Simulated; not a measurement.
Start from Al in the fcc (Cu type) structure (space group Fm-3m, No. 225).

```yaml
crystal:
  lattice:
    - [0.00000, 2.00717, 2.00717]
    - [2.00717, 0.00000, 2.00717]
    - [2.00717, 2.00717, 0.00000]
  atoms:
    - { symbol: Al, position: [0.00000, 0.00000, 0.00000] }
```

The other end (x = 1) is Cu in the fcc (Cu type) structure (space group Fm-3m, No. 225): 11.32 Å³/atom, gap zero.

Computed with Kohn–Sham DFT with the PBEsol functional, run with PAW and 420 eV plane waves, no spin-orbit coupling.

The change: Cu replaces 75.0 % of the Al, ordered in a cell of 4 atoms (starting symmetry Pm-3m) and fully relaxed.

Tabulated Pauling electronegativity and covalent radius: Al 1.61, 1.21 Å; Cu 1.90, 1.32 Å.

Starting cell:

```yaml
crystal:
  lattice:
    - [-3.68695, 0.00000, 0.00000]
    - [0.00000, -3.68695, 0.00000]
    - [0.00000, 0.00000, 3.68695]
  atoms:
    - { symbol: Cu, position: [0.00000, 0.00000, 0.00000] }
    - { symbol: Cu, position: [0.50000, 0.00000, 0.50000] }
    - { symbol: Al, position: [0.00000, 0.50000, 0.50000] }
    - { symbol: Cu, position: [0.50000, 0.50000, 0.00000] }
```

Q: What happens to the deviation of the volume from the linear?

A: The deviation of the volume from the linear (Vegard-type) interpolation amounts to -4.4 %.

Q: Estimate the effect on the mixing energy.

A: The mixing energy comes out as -0.19 eV/atom (to 0.01 eV only: unlike meshes or grids).

Each x is one ordered arrangement in a small cell, which overstates ordering effects compared with a random alloy. Relaxations can't break the symmetry they start with, and stability was not tested. Run without spin polarisation: AlCu3 and Cu.
